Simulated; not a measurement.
The parent structure is Fe in the bcc (W type) structure (space group Im-3m, No. 229; ferromagnetic).

```
Fe
1.0
   -1.41580     1.41580     1.41580
    1.41580    -1.41580     1.41580
    1.41580     1.41580    -1.41580
Fe
1
Direct
  0.00000   0.00000   0.00000
```

Cartesian axes are those of the cell as printed.

Calculations: PBE, without spin-orbit coupling, earlier PAW set.

For the base:

The shortest interatomic distance is 4.634 bohr.

One thing is altered: a free-standing slab of 4 layers (4 atoms, 1 a layer) is cut normal to [110], with 15 Å of vacuum and the in-plane cell held at bulk.

Task: What happens to the excess energy per area of both faces, shortest interatomic distance, change of the spacing d12 from its bulk value of 2.002 Å and change of the spacing d23 from its bulk value of 2.002 Å?

Result: The excess energy per area of both faces (slab less bulk energy over the cell's area: twice a surface energy) amounts to 5.0 J/m² (uncertain by up to 0.1 J/m²); the shortest interatomic distance drops by 0.014 bohr to 4.620 bohr; the change of the spacing d12 from its bulk value of 2.002 Å comes out as -0.4 %; the change of the spacing d23 from its bulk value of 2.002 Å amounts to +1.3 %.

The magnetic state is the one reached from the starting moments; the real material's order can differ, and small cells can't hold many antiferromagnetic ones. Slab and bulk use different k-meshes, which limits the precision of the excess energy. Stability against distortions was not tested.
